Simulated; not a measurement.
Base system: IrO2 in the rutile structure (space group P4_2/mnm, No. 136; a = 4.529 Å, c = 3.180 Å). Axes: x, y, z lie along a, b, c of the conventional cell.

Structures relaxed with PBE (PAW; 420 eV plane waves; spin-orbit coupling left out), earlier PAW set.

Base:

Simulated powder pattern, Cu Kα1, λ = 1.54056 Å (kinematic, ideal powder, no thermal factors, no anomalous dispersion; the 14 strongest lines at most, above 2 %, up to 2θ = 90°):

```json
[
 {"2θ (°)": "27.83", "I/Imax (%)": "100", "hkl": "(110)"},
 {"2θ (°)": "34.43", "I/Imax (%)": "97", "hkl": "(101)"},
 {"2θ (°)": "39.77", "I/Imax (%)": "29", "hkl": "(200)"},
 {"2θ (°)": "53.60", "I/Imax (%)": "70", "hkl": "(211)"},
 {"2θ (°)": "57.50", "I/Imax (%)": "15", "hkl": "(220)"},
 {"2θ (°)": "57.96", "I/Imax (%)": "8.3", "hkl": "(002)"},
 {"2θ (°)": "65.07", "I/Imax (%)": "17", "hkl": "(310)"},
 {"2θ (°)": "65.49", "I/Imax (%)": "19", "hkl": "(112)"},
 {"2θ (°)": "68.77", "I/Imax (%)": "19", "hkl": "(301)"},
 {"2θ (°)": "72.59", "I/Imax (%)": "11", "hkl": "(202)"},
 {"2θ (°)": "82.49", "I/Imax (%)": "17", "hkl": "(321)"},
 {"2θ (°)": "85.73", "I/Imax (%)": "4.6", "hkl": "(400)"},
 {"2θ (°)": "86.11", "I/Imax (%)": "10", "hkl": "(222)"}
]
```

The change: strain tensor (xx, yy, zz, yz, xz, xy) = (−0.25, +0.69, +0.63, −0.38, −1.22, +0.92) %, atoms relaxed at fixed cell.

Problem. How do the reflections move or split?

Solution. 
Simulated powder pattern, Cu Kα1, λ = 1.54056 Å (kinematic, ideal powder, no thermal factors, no anomalous dispersion; the 14 strongest lines at most, above 2 %, up to 2θ = 90°):

```json
[
 {"2θ (°)": "27.52", "I/Imax (%)": "100", "hkl": "(110)"},
 {"2θ (°)": "28.03", "I/Imax (%)": "96", "hkl": "(1 -1 0)"},
 {"2θ (°)": "33.92", "I/Imax (%)": "49", "hkl": "(1 0 -1)"},
 {"2θ (°)": "34.09", "I/Imax (%)": "48", "hkl": "(0 1 -1)"},
 {"2θ (°)": "34.33", "I/Imax (%)": "48", "hkl": "(011)"},
 {"2θ (°)": "34.72", "I/Imax (%)": "47", "hkl": "(101)"},
 {"2θ (°)": "39.49", "I/Imax (%)": "29", "hkl": "(020)"},
 {"2θ (°)": "39.89", "I/Imax (%)": "28", "hkl": "(200)"},
 {"2θ (°)": "52.55", "I/Imax (%)": "18", "hkl": "(1 2 -1)"},
 {"2θ (°)": "52.58", "I/Imax (%)": "18", "hkl": "(2 1 -1)"},
 {"2θ (°)": "53.35", "I/Imax (%)": "17", "hkl": "(-2 1 1)"},
 {"2θ (°)": "53.45", "I/Imax (%)": "17", "hkl": "(121)"},
 {"2θ (°)": "53.48", "I/Imax (%)": "17", "hkl": "(-1 2 1)"},
 {"2θ (°)": "65.60", "I/Imax (%)": "17", "hkl": "(1 -1 2)"}
]
```

The indices refer to the base's conventional cell; one index is shown for lines that coincide. The space group is now P-1 (No. 2).

No phonon test of stability was made. No Hubbard U is applied, and correlation can decide whether such a compound is a metal. All final runs are without spin polarisation.
